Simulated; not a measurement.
Cell of (SiC)1/(AlN)3 wurtzite (10-10) superlattice on SiC (SiC held in this type, which need not be the stable form), relaxed at this level with a, b, angles of the cell held:

```yaml
crystal:
  lattice:
    - [3.09193, 0.00000, 0.00000]
    - [0.00000, 5.07423, 0.00000]
    - [0.00000, 0.00000, 10.81712]
  atoms:
    - { symbol: Si, position: [0.00000, 0.98673, 0.99952] }
    - { symbol: C, position: [0.00000, 0.35687, 0.00712] }
    - { symbol: Si, position: [0.50000, 0.48673, 0.08295] }
    - { symbol: C, position: [0.50000, 0.85687, 0.07535] }
    - { symbol: Al, position: [0.50000, 0.99885, 0.24737] }
    - { symbol: N, position: [0.50000, 0.38315, 0.24535] }
    - { symbol: Al, position: [0.00000, 0.50633, 0.33113] }
    - { symbol: N, position: [0.00000, 0.88333, 0.33485] }
    - { symbol: Al, position: [0.00000, 0.00502, 0.50017] }
    - { symbol: N, position: [0.00000, 0.38371, 0.49703] }
    - { symbol: Al, position: [0.50000, 0.50502, 0.58230] }
    - { symbol: N, position: [0.50000, 0.88371, 0.58544] }
    - { symbol: Al, position: [0.50000, 0.00633, 0.75134] }
    - { symbol: N, position: [0.50000, 0.38333, 0.74762] }
    - { symbol: Al, position: [0.00000, 0.49885, 0.83510] }
    - { symbol: N, position: [0.00000, 0.88315, 0.83712] }
```

Computed with PBE (plane waves to 420 eV, PAW). Scalar-relativistic, without spin–orbit coupling. Its k-point mesh 8×5×2, Fermi–Dirac width 0.01 eV.

Task: Give the plane-averaged electrostatic potential energy of an electron along the normal (the smooth PAW potential), about its mean over the cell.

Result: (z (Å), V (eV)): (0.000, -5.55); (0.144, -6.45); (0.433, -7.19); (0.577, -7.03); (0.721, -6.56); (0.865, -5.77); (1.154, -2.07); (1.298, 0.47); (1.442, 2.83); (1.587, 4.51); (1.875, 5.12); (2.019, 4.18); (2.163, 2.70); (2.308, 1.12); (2.596, -1.29); (2.740, -1.93); (2.885, -2.19); (3.029, -2.28); (3.317, -2.19); (3.461, -2.04); (3.606, -1.63); (3.750, -0.84); (4.038, 1.87); (4.183, 3.46); (4.327, 4.74); (4.471, 5.28); (4.760, 4.01); (4.904, 2.48); (5.048, 0.90); (5.192, -0.45); (5.481, -2.02); (5.625, -2.27); (5.769, -2.38); (5.913, -2.39); (6.202, -2.09); (6.346, -1.57); (6.490, -0.66); (6.635, 0.62); (6.923, 3.74); (7.067, 4.90); (7.211, 5.30); (7.356, 4.90); (7.644, 2.16); (7.788, 0.61); (7.933, -0.65); (8.077, -1.52); (8.365, -2.17); (8.509, -2.27); (8.654, -2.29); (8.798, -2.21); (9.086, -1.44); (9.231, -0.49); (9.375, 0.84); (9.519, 2.41); (9.808, 5.00); (9.952, 5.31); (10.096, 4.73); (10.240, 3.20); (10.529, -1.61); (10.673, -3.90)
